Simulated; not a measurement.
## Li2Se: pressure series

Start from Li$_{2}$Se in the anti-fluorite structure (space group Fm-3m, No. 225).

```xyz
3
Lattice="0.0000 3.0031 3.0031 3.0031 0.0000 3.0031 3.0031 3.0031 0.0000" Properties=species:S:1:pos:R:3 pbc="T T T"
Li     1.5016     1.5016     1.5016
Li     4.5047     4.5047     4.5047
Se     0.0000     0.0000     0.0000
```

Cell and atoms are relaxed at each pressure.

Calculations: PBE (plane waves to 420 eV, PAW, scalar-relativistic without spin-orbit coupling).

```json
[
 {"variant": "base", "band gap": "2.98 eV", "shortest interatomic distance": "4.915 bohr", "electron mass": "0.63 mₑ along k, 0.32 mₑ across (at X)"},
 {"variant": "pressure −2 GPa", "band gap": "3.03 eV", "shortest interatomic distance": "5.026 bohr", "electron mass": "0.65 mₑ along k, 0.33 mₑ across (at X)"},
 {"variant": "pressure −1 GPa", "band gap": "3.00 eV", "shortest interatomic distance": "4.966 bohr", "electron mass": "0.64 mₑ along k, 0.32 mₑ across (at X)"},
 {"variant": "pressure 0.3 GPa", "band gap": "2.97 eV", "shortest interatomic distance": "4.901 bohr", "electron mass": "0.63 mₑ along k, 0.31 mₑ across (at X)"},
 {"variant": "pressure 0.7 GPa", "band gap": "2.97 eV", "shortest interatomic distance": "4.882 bohr", "electron mass": "0.62 mₑ along k, 0.31 mₑ across (at X)"},
 {"variant": "pressure 1.5 GPa", "band gap": "2.95 eV", "shortest interatomic distance": "4.848 bohr", "electron mass": "0.61 mₑ along k, 0.31 mₑ across (at X)"},
 {"variant": "pressure 3 GPa", "band gap": "2.91 eV", "shortest interatomic distance": "4.791 bohr", "electron mass": "0.61 mₑ along k, 0.30 mₑ across (at X)"},
 {"variant": "pressure 5 GPa", "band gap": "2.87 eV", "shortest interatomic distance": "4.725 bohr", "electron mass": "0.60 mₑ along k, 0.30 mₑ across (at X)"},
 {"variant": "pressure 7.5 GPa", "band gap": "2.81 eV", "shortest interatomic distance": "4.656 bohr", "electron mass": "0.59 mₑ along k, 0.29 mₑ across (at X)"},
 {"variant": "pressure 10 GPa", "band gap": "2.76 eV", "shortest interatomic distance": "4.596 bohr", "electron mass": "0.59 mₑ along k, 0.28 mₑ across (at X)"}
]
```

Load acts through the strain it causes; cell and atoms are relaxed under it. Effective masses come from finite differences of ±0.01 Å⁻¹. Along k means along the line from Γ to the band edge. Whether these cells are dynamically stable was not tested. No other phases were tried under pressure.

The program is a code for electronic structure.
